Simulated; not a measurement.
An unnamed-code run: TiAl with a change (Al → Hf); PBEsol (unnamed code; PAW; 420 eV plane waves; spin-orbit coupling left out), earlier PAW set.

Input:

Unnamed-code input:
```yaml
crystal:
  lattice:
    - [3.0390283912, 0, 0]
    - [0, 3.0390283912, 0]
    - [0, 0, 4.1475322369]
  atoms:
    - { symbol: Hf, position: [0.5, 0.5, 0.5] }
    - { symbol: Ti, position: [0, 0, 0] }
basis: { ecutwfc: 420, ecutrho_ratio: 4, xc_grid: 2, fft_grid_basis: typed }
kpoints: { mp_grid: { grid: [15, 15, 11] } }
hamiltonian:
  xc: pbesol
  dispersion: none
  pseudopotentials: { paw: { folder: ./paw }, kind: paw }
scf: { occupations: { method: fermi_dirac, width: 0.05 }, convergence: { dr2_threshold: 0.0000000002 } }
output: { forces: true, stress: true }
checkpoint: { write: state.ck, write_every: 1000 }
```

Output:

```
WARN dft: RAYON_NUM_THREADS=2 ignored (pool sized by the plan → 2); use --threads N
Pseudopotentials: kind: paw
Pseudopotential: Hf, paw, valence charge 26
Pseudopotential: Ti, paw, valence charge 12
Functional definition: PBEsol
Crystal: 2 atoms, lattice volume = 38.305 Å³
Basis set: ecut = 420 eV, 749 PW (Γ), exchange–correlation on 48×48×60 points (8 copies of the dense FFT grid, shifted against one another)
Bands: 23, of which v1, the nominal top of the filled ones, is band 19 counted from 1 (18 counted from 0)
Symmetry: 16 space group operations
Space group: P4/mmm (ITA 123), of the structure as read, at distance tolerance 3.4e-5 Å
k-points: 216 of 2475
PAW frozen core: Hf, regenerated for the run's functional, and the local potential with it
PAW frozen core: Ti, regenerated for the run's functional, and the local potential with it
Initial density: superposition of atomic densities (chi_scale 0.1, normalization cell, long waves kept (reshape's long-wave potential 0.00 eV rms))
Initial wavefunctions: pseudopotential atomic-orbital guess
Eigensolver: davidson
Functional: x = pbesol(κ = 0.804, μ = 0.12345679012345678), c = pbesol(β = 0.046)
SCF iter   1: F=—  HF=-18073.095452 eV  |F-HF|=—  |Δ(HF+E_count)|=         —  Δρ=7.57e-2  dr2=3.11e0  ethr=3.10e-3  ⟨swp⟩=3.9  Hψ=17926  notcnv=0
all-band conjugate gradients solve this SCF's bands
preconditioner: auto → Kerker (q_TF=auto, 2.725 Å⁻¹)
SCF iter   2: F=—  HF=-18072.653874 eV  |F-HF|=—  |Δ(HF+E_count)|=   4.42e-1  Δρ=3.55e-2  dr2=6.72e-1  ethr=3.10e-3  ⟨swp⟩=2.0  Hψ=7496  notcnv=0
SCF iter   3: F=—  HF=-18072.544024 eV  |F-HF|=—  |Δ(HF+E_count)|=   1.10e-1  Δρ=9.23e-3  dr2=4.94e-2  ethr=1.77e-3  ⟨swp⟩=2.3  Hψ=6733  notcnv=0
SCF iter   4: F=—  HF=-18072.538521 eV  |F-HF|=—  |Δ(HF+E_count)|=   5.50e-3  Δρ=4.19e-3  dr2=4.87e-3  ethr=1.30e-4  ⟨swp⟩=2.1  Hψ=9058  notcnv=0
SCF iter   5: F=—  HF=-18072.535217 eV  |F-HF|=—  |Δ(HF+E_count)|=   3.30e-3  Δρ=2.00e-3  dr2=1.71e-3  ethr=1.28e-5  ⟨swp⟩=2.0  Hψ=8276  notcnv=0
SCF iter   6: F=—  HF=-18072.534978 eV  |F-HF|=—  |Δ(HF+E_count)|=   2.39e-4  Δρ=7.84e-4  dr2=3.98e-4  ethr=4.50e-6  ⟨swp⟩=2.0  Hψ=9477  notcnv=0
SCF iter   7: F=—  HF=-18072.534920 eV  |F-HF|=—  |Δ(HF+E_count)|=   5.80e-5  Δρ=1.58e-4  dr2=1.70e-5  ethr=1.05e-6  ⟨swp⟩=1.9  Hψ=5474  notcnv=0
SCF iter   8: F=—  HF=-18072.534913 eV  |F-HF|=—  |Δ(HF+E_count)|=   6.83e-6  Δρ=6.74e-5  dr2=2.95e-6  ethr=4.47e-8  ⟨swp⟩=1.7  Hψ=5473  notcnv=0
SCF iter   9: F=—  HF=-18072.534912 eV  |F-HF|=—  |Δ(HF+E_count)|=   5.48e-7  Δρ=2.04e-5  dr2=2.62e-7  ethr=7.77e-9  ⟨swp⟩=1.9  Hψ=5415  notcnv=0
SCF iter  10: F=—  HF=-18072.534912 eV  |F-HF|=—  |Δ(HF+E_count)|=   3.10e-8  Δρ=1.51e-6  dr2=1.01e-9  ethr=6.90e-10  ⟨swp⟩=2.0  Hψ=5992  notcnv=0
SCF iter  11: F=-18072.534912 eV  HF=-18072.534912 eV  |F-HF|=1.16e-10  |Δ(HF+E_count)|=  2.91e-11  Δρ=5.68e-7  dr2=1.39e-10  ethr=1.00e-12  ⟨swp⟩=5.2  Hψ=21483  notcnv=0
SCF 1 converged in 11 iterations: F = -18072.534912 eV  dr2 = 1.39e-10
SCF converged after 11 iterations
Free energy (F): -18072.534912 eV
Harris-Foulkes:  -18072.534912 eV  (|F-HF|=1.16e-10)
Internal energy: -18072.507309 eV  (E = F + TS)
E sigma→0 (E₀):  -18072.521110 eV
Entropy (-TS):   -0.027604 eV (-13.802 meV/atom)
Fermi energy:    16.391741 eV
--- Per-component energies (eV) ---
  E_band       = -163.336241
  E_kinetic    = 693.012695
  E_local      = -7499.015474  (includes V_loc(G=0)·N_el)
  E_nonlocal   = 126.121771
  E_hartree    = 3575.797565
  E_xc         = -380.559477
  E_vxc        = -400.480682  (∫ρ·V_xc dr)
  E_paw        = -8592.659835  (= ΣΔE_a)
  E_vpaw       = -234.569582  (= ΣTr[D̂ρ^β])
  E_aug_tail   = 0.000015  (compensation charges beyond the density's cutoff)
  E_ewald      = -5996.595009
  E_core_change = 1.390441  (= ΣΔE_core)
  E_smearing   = -0.027604  (= −TS)
  E_closure    = 0.000000  (closes the sum)
  Σ components = -18072.534912   (vs F -18072.534912, Δ=0.00e0)
  [band-id]    e_kinetic+e_local+e_nonlocal+2·e_hartree+e_vxc+e_vpaw+e_augmentation_tail = -163.336128   (vs E_band -163.336241, Δ=1.13e-4)
--- Forces (eV/Å), atoms counted from 1 ---
  atom   1  Hf     0.00000000    -0.00000000    -0.00000000
  atom   2  Ti    -0.00000000     0.00000000     0.00000000
  max |Σ_I F_I| component: 1.67e-28 eV/Å
--- Stress (GPa, compression-positive) ---
        0.002027       0.000000       0.000000
        0.000000       0.002027      -0.000000
        0.000000      -0.000000      -0.004527
  P = ⅓ Tr σ = -0.0002 GPa (-0.002 kbar)
  The stress holds the Pulay correction. Without it, at fixed plane waves, as pw.x and ABINIT print it: P = -0.0370 GPa
  The stress includes an estimate of the error left by incomplete SCF convergence (largest component -0.0003 GPa).
--- Band table ---
  band table: none
```

Stability against distortions was not tested. The final runs are not spin-polarised. The cell was made from TiAl by this change: Al → Hf; the result is a hypothetical phase, not in the database extracts checked. Magnetic order was not tried.
